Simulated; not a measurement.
Surface energy of the (210) surface of rock-salt HfN in its 1x1 cell (cut with top plane Hf + N, bottom plane Hf + N), outermost plane spacing 1.02 Å in the ideal cut, worked from total energies, which count from the potentials' own zero.

Level of theory: PBE (plane waves to 420 eV, PAW).

Set-up: 22 atoms, Hf11N11, 10.2 Å thick at the start (thin: gaps and levels are the slab's own); mesh 9x8x1; 0.1 eV smearing; dipole correction on; all atoms relaxed; held to the part of the start's symmetry that mesh and held atoms allow; no spin, no spin-orbit, no U.

```tsv
quantity	value
slab, Hf11N11	-177189.5477 eV
bulk cell, HfN, on the slab's in-plane mesh	-16108.6897 eV
area of one face	23.122 Å²
```

Question: What surface energy follows, as the mean over the slab's two faces?

Answer: the slab holds N = 11 bulk cells, so E(slab) − N·E(bulk) = 6.039 eV. Divided by 2A = 46.24 Å² this is 130.6 meV/Å², and with 1 eV/Å² = 16.02 J/m², γ = 2.09 J/m².
